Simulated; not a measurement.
Magnetic orders in KVF3

The reference is KVF$_{3}$ in the cubic perovskite structure (space group Pm-3m, No. 221; ferromagnetic).

KVF3 has the cubic space group Pm-3m (No. 221), the cubic perovskite structure, Pearson symbol cP5. Lattice parameters: a = b = c = 4.1436 Å, α = β = γ = 90.00°. K on 1a sees 12 F at 2.930 Å (cuboctahedral). V on 1b has 6 F at 2.072 Å (octahedral). F on 3c is surrounded by 2 V at 2.072 Å and 4 K at 2.930 Å (octahedral). (Neighbours: up to the widest gap in distance over summed covalent radii, below 1.35, at either atom; cation-cation and far metal-metal contacts left out.)

Each order is relaxed in cell and atoms; arrows give the starting signs on the magnetic atoms.

All numbers come from PBEsol+U (U_eff on d states: V 3.25 eV) (PAW; 420 eV plane waves; no spin-orbit coupling).

Notes on the quantities. energy relative to the base: σ→0; for the non-magnetic row to 0.01 eV only, as its k-mesh is denser; gap character: in this cell's own zone, which can be folded; space group: of the atoms, moments ignored.

```tsv
change	band gap	energy relative to the base	gap character	shortest interatomic distance	space group
base	2.16 eV	0 meV/atom	–	2.072 Å	Pm-3m (No. 221)
↑↓ start, q = (0, 0, 1/2), 10 atoms	2.35 eV	-2 meV/atom	indirect, M → Γ	2.067 Å	P4/mmm (No. 123)
↑↓ start, q = (0, 1/2, 1/2), 10 atoms	2.62 eV	-5 meV/atom	indirect, R → Γ	2.068 Å	P4/mmm (No. 123)
↑↓ start, q = (1/2, 1/2, 1/2), 10 atoms	___	___	___	___	Pm-3m (No. 221)
non-magnetic	zero	+0.71 eV/atom	–	2.027 Å	Pm-3m (No. 221)
```

**Question.** Complete the table.

**Answer.** 
- ↑↓ start, q = (1/2, 1/2, 1/2), 10 atoms, band gap: 2.90 eV
- ↑↓ start, q = (1/2, 1/2, 1/2), 10 atoms, energy relative to the base: -7 meV/atom
- ↑↓ start, q = (1/2, 1/2, 1/2), 10 atoms, gap character: indirect, W → Γ
- ↑↓ start, q = (1/2, 1/2, 1/2), 10 atoms, shortest interatomic distance: 2.069 Å

Other magnetic orders, which the real material may have, were not ruled out. Stability against distortions was not tested. A gap here joins edges of opposite spin (a spin-flip gap). Spin-polarised in the final run: ↑↓ start, q = (0, 0, 1/2), 10 atoms, base, ↑↓ start, q = (0, 1/2, 1/2), 10 atoms and ↑↓ start, q = (1/2, 1/2, 1/2), 10 atoms; the other runs are not. Many cubic perovskites are stable only at high temperature; tilts and polar distortions were not tested. The U values are a database's picks, fitted on other projectors than the ortho-atomic ones used here. k-point labels follow each cell's own Brillouin zone.
